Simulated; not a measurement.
Take HgTe in the zinc blende structure (space group F-43m, No. 216; a = 6.651 Å) as the base. Axes: x, y, z lie along the cube axes.

Method: Kohn–Sham DFT with the PBE functional, run with PAW and 420 eV plane waves, spin-orbit coupling left out.

Base values:

```
Quantity  Value
--------  -----
Band gap   zero
```

Perturbation: a free-standing slab of 3 layers (6 atoms, 2 a layer) is cut normal to [110], with 15 Å of vacuum and the in-plane cell held at bulk.

Q: How does this affect the change of the spacing d12 from its bulk value of 2.351 Å, valence-band top at Γ, excess energy per area of both faces, band gap and gap character?

A: The change of the spacing d12 from its bulk value of 2.351 Å comes out as -7.4 %; the valence-band top at Γ (three highest levels, from the VBM) amounts to 0.00, -0.71, -0.71 eV; the excess energy per area of both faces (slab less bulk energy over the cell's area: twice a surface energy) is 0.25 J/m² (uncertain by up to 0.03 J/m²); the band gap changes from zero to 0.72 eV; the gap character comes out as direct at Γ.

The excess energy carries the mismatch between the slab's and the bulk's meshes. With Hg and Te present, leaving out spin-orbit coupling can change the band edges. Stability against distortions was not tested. All final runs are without spin polarisation. The zero or small gap of HgTe can change with the level of theory. Labels are those of the standard path for the cell's own space group.
